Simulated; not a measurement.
Base system: InSb in the zinc blende structure (space group F-43m, No. 216).

```xyz
2
Lattice="0.0000 3.2781 3.2781 3.2781 0.0000 3.2781 3.2781 3.2781 0.0000" Properties=species:S:1:pos:R:3 pbc="T T T"
In     0.0000     0.0000     0.0000
Sb     1.6390     1.6390     1.6390
```

Cartesian axes are those of the cell as printed.

Level of theory: r2SCAN, PAW, 500 eV (without spin-orbit coupling).

Base values:

The pressure comes out as 0.0 GPa and the valley order is Γ 0.02 eV; L along ⟨111⟩ 0.77 eV; a point along ⟨100⟩, about 0.8 Å⁻¹ from Γ 1.48 eV.

Perturbation: tensile biaxial strain of 0.83 % in the plane normal to [111], as in epitaxy on a mismatched substrate; the out-of-plane cell vector and the atoms relax.

Q: How does this affect the energy relative to the base, pressure and valley order?

A: The energy goes up by 1.4 meV/atom; the pressure (mean of the normal stresses, compression positive) goes from zero to -0.5 GPa; the valley order (the lowest conduction-band minima on the path, energy above the VBM, named in the base's zone) goes from Γ 0.02 eV; L along ⟨111⟩ 0.77 eV; a point along ⟨100⟩, about 0.8 Å⁻¹ from Γ 1.48 eV to Γ 0.04 eV; L along [111] 0.61 eV; L along [1-1-1] 0.76 eV; a point along [001], about 0.8 Å⁻¹ from Γ 1.45 eV.

Spin-orbit coupling, missing from these runs, is strong in InSb: it splits the valence-band top and so shifts all valley energies above the VBM. Stability against distortions was not tested. The final runs are not spin-polarised. The rise at Γ from 0.02 to 0.04 eV should not be read as strain opening the normal gap: in the strained cell the VBM lies off Γ, and the order of the levels at Γ points to an inversion of the s-like and p-like states. At this level the unstrained gap is nearly closed already, well below the measured one.
